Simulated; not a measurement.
# Cubic perovskite TlCdF₃: properties by level of theory

| level (code) | lattice constant a (Å) | bulk modulus (GPa) | band gap (eV) |
|---|---|---|---|
| PBE | 4.489 | 56.7 | 3.79 |
| PBEsol+SOC | 4.397 | 67.2 | 3.49 |
| r²SCAN+SOC | 4.407 | 69.9 | 4.10 |
| HSE06 | 4.448 | 61.7 | 5.43 |

Computed values are for a static lattice. Spin–orbit coupling is included only where a level's name says +SOC; with heavier elements it mostly lowers gaps and can invert bands.  Band gaps are at the measured cell (a = 4.4 Å); lattice constants and bulk moduli are from each level's own equation-of-state fit. Cutoffs and k meshes differ between the levels. The program's density-functional and Hartree–Fock values are scalar-relativistic unless marked +SOC, with PAW data made under PBE.

Caveats: the relaxation could not lower the start's symmetry, so the cell can be a saddle point above a distorted one (PBE, PBEsol+SOC, r²SCAN+SOC, HSE06). The program's density-functional and Hartree–Fock values are scalar-relativistic unless marked +SOC, with PAW data made under PBE.

Static lattice: no zero-point or thermal effects.

The program is a first-principles code.
